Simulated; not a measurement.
**What Sn on a Si site does to SiC**

The reference is a 24-atom supercell of SiC in the wurtzite structure (space group P6_3mc, No. 186; a = 3.076 Å, c = 5.048 Å) at its relaxed geometry.

One thing is altered: one Si atom is replaced by Sn, atoms relaxed at fixed cell.

Calculations: Kohn–Sham DFT with the PBEsol functional, run with PAW and 420 eV plane waves, no spin-orbit coupling, earlier PAW set. k-mesh 4×4×5 (Γ-centred); smearing 0.01 eV (Fermi–Dirac).

| quantity | base | changed | shift |
|---|---|---|---|
| pressure | 0.0 GPa | 8.8 GPa | +8.8 GPa |
| gap of the supercell | 2.12 eV | 2.23 eV | +0.11 eV |
| total moment of the cell | – | 0.0 μB | – |
| energy gained by relaxation | – | 2.11 eV | – |
| largest displacement of a host atom from its site in the perfect cell | – | 0.20 Å | – |
| mean distance from the defect site to its nearest host atoms | 1.89 Å | 2.07 Å | +0.18 Å |

In so small a cell the defect repeats every few ångströms: this is an ordered compound, not a dilute defect. Sn started on the ideal Si site; the supercell with the defect has no symmetry (P1), so none held the atoms in place. Sn has as many valence electrons as Si, so all electrons stay paired, and the small starting moment on Sn died away. The defect cell is spin-polarised and ends with 0.0 μB.
